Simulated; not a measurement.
Band offset of AlN/GaN (11-20) on SiC by the potential line-up, from a (11-20) superlattice of 7 layers of AlN and 7 of GaN (both in the wurtzite type), in-plane lattice that of SiC; the cell holds Al14N28Ga14. Offsets are the edge of GaN less that of AlN.

Levels used, each named beside its values: PBE (plane waves to 420 eV, PAW); HSE06 (plane waves to 420 eV, PAW). Geometries and values that name no level are of the first. Spin–orbit coupling is left out; PBE gaps are too small against experiment. Its k-point mesh 5×5×1, Fermi–Dirac width 0.01 eV. HSE06 ran on meshes of its own (4×4×6); its edges and gaps are taken over the mesh and over extra points off it, mostly where PBE has its edges.

| quantity (eV) | AlN | GaN |
|---|---|---|
| valence edge over the bulk's mean potential (HSE06) | 2.627 | 3.869 |
| conduction edge over the same (HSE06) | 8.079 | 7.039 |

In the superlattice the mean electrostatic potential energy in GaN lies -0.296 eV against that in AlN (PBE).

Work out the offsets and the type of alignment.

Valence: 3.869 − (2.627) + (-0.296) = +0.95 eV. Conduction: 7.039 − (8.079) + (-0.296) = -1.34 eV. The junction is type I (straddling).
